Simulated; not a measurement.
O on the 1x1 (100) surface of rock-salt MgO (cut with top plane Mg + O), one in a 2x2 cell, energies for each (36.2 Å²). Energies are against ½ O2(g), without zero-point or thermal terms; each row is named by its start.

Computed with PBE (plane waves to 420 eV, PAW).

Model: 33-atom slab, 6.4 Å thick at the start under the adsorbate (thin: gaps and levels are the slab's own), 3x3x1 mesh, Fermi-Dirac 0.01 eV, dipole correction, 16 atoms held, the rest relaxed; each run with such symmetry as its start has; spin-polarised, no spin-orbit, no U, no dispersion correction.

A negative adsorption energy means that the adsorbate is more stable on the surface than in its reference. Heights count from the host atoms within 0.3 Å of the top one.

```tsv
starting site	E_ads (eV)	height (Å)	nearest host atom (Å)	bonded to	change of the vacuum step (eV)	lateral drift (Å)	moment (μB)
top O (the adsorbate paired with a surface O atom)	1.08	1.31	O 1.52	4 Mg + O	1.08	0.0	0.0
top Mg	[?]	2.06	Mg 2.02	Mg	1.46	0.0	2.0
hollow Mg-Mg-O-O	[?]	1.52	Mg 2.10	2 Mg	1.11	0.0	2.0
bridge Mg-O (span 2.1 Å)	2.02	[?]	Mg 2.04	Mg	1.33	0.1	2.0
```

Q: What belongs in the gaps?

A: 
- top Mg, E_ads (eV): 2.23
- hollow Mg-Mg-O-O, E_ads (eV): 1.60
- bridge Mg-O (span 2.1 Å), height (Å): 1.83
